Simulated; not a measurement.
**ZnCu under a change: biaxial strain +0.42 %, plane normal [111], relaxed out of plane**

Start from ZnCu in the CsCl type structure (space group Pm-3m, No. 221; a = 2.9642 Å; relaxed with 0.1 eV smearing). Axes: x, y, z lie along the cube axes.

It is then changed as follows: biaxial strain +0.42 %, plane normal [111], relaxed out of plane (Cartesian); in-plane vectors clamped, the third vector and the atoms free.

The values are results of PBE (plane waves to 420 eV, PAW, no spin-orbit coupling), not measurements. k-mesh 19×19×19 (Γ-centred); smearing 0.1 eV (Fermi–Dirac).

Volume per atom: 13.11 Å³ (base 13.02 Å³)
Space group: R-3m (No. 166) (base Pm-3m (No. 221))
Shortest interatomic distance: 2.562 Å (base 2.567 Å)
Energy relative to the base (free energy F): +0.4 meV/atom
Pressure (mean of the normal stresses, compression positive): -0.7 GPa (base 0.0 GPa)
Band gap: zero (base zero)
Out-of-plane strain: -0.20 %

Final structure (turned so that z lies along the plane normal):

```
ZnCu
1.0
    4.20962     0.00000     0.00000
    2.10481     3.64564     0.00000
    2.10481    -1.21521     1.70799
Zn Cu
1 1
Direct
  0.00000   0.50000   0.50000
  0.00000   0.00000   0.00000
```

Cost of the whole job for the changed cell (relaxation, final SCF and bands): very roughly 90 core-seconds.

Stability against distortions was not tested. The final runs are not spin-polarised.

The program is a first-principles code.
